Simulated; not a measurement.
# La, point defects

The parent structure is a 16-atom supercell of La (space group P6_3/mmc, No. 194; a = 3.661 Å, c = 11.718 Å) at its relaxed geometry.

One neutral defect a cell, atoms relaxed at fixed cell.

The values are results of PBEsol/PAW, no spin-orbit coupling, not measurements.

| variant | pressure | largest displacement of a host atom from its site in the perfect cell |
|---|---|---|
| perfect supercell | 0.0 GPa | – |
| Y on a La site | -0.1 GPa | 0.01 Å |
| Ba on a La site | 0.5 GPa | 0.06 Å |
| Li on a La site, symmetric start | -0.6 GPa | 0.04 Å |

In so small a cell the defect repeats every few ångströms: this is an ordered compound, not a dilute defect. Defects with a symmetric start kept the site's symmetry and may sit on a saddle; the others started slightly shaken. The final runs are not spin-polarised.
